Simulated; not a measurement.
## Effective masses and thermopower of ZnSe (P4/nmm)

Input:

```
ZnSe
1.0
    4.00842     0.00000     0.00000
    0.00000     4.00842     0.00000
    0.00000     0.00000     4.97236
Zn Se
2 2
Cartesian
  0.00000   0.00000   0.00000
  2.00421   2.00421   0.00000
  0.00000   2.00421   1.46807
  2.00421   0.00000   3.50429
```

The numbers are results of PBEsol+D3BJ, rigid bands (plane waves, PAW, scalar-relativistic), not measurements. How the cell was made: cell and atoms relaxed with PBEsol+d3bj.

```json
{
  "band_gap": "1.35 eV",
  "electron conductivity mass (300 K, dilute)": "0.24 (x), 0.24 (y), 1.60 (z) mₑ",
  "effective density of states N_c (300 K)": "7.5e18 cm⁻³",
  "density_of_states_mass_electrons": "0.45 mₑ",
  "Seebeck coefficient, n-type 1e19 cm⁻³, 300 K": "-201 μV/K",
  "best n-type power factor at 300 K for τ = 10 fs (best axis; densities from 1e16 to 1e21 cm⁻³ tried, whether or not they can be reached)": "5.3 μW/(cm·K²) at 1e20 cm⁻³"
}
```

Rigid bands; masses and Seebeck coefficients take one relaxation time τ for all states and one kind of carrier; polarons and phonon drag are left out. Spin-orbit coupling is left out. Geometry: cell and atoms relaxed with PBEsol+D3(BJ).

ZnSe (P4/nmm) is not the form stable at room temperature and pressure; it is a metastable, high-pressure, high- or low-temperature or hypothetical form. PBEsol with a dispersion correction tends to overbind, so the cell can be several per cent short, in bad cases over ten, which usually narrows a gap: ZnSe (P4/nmm).
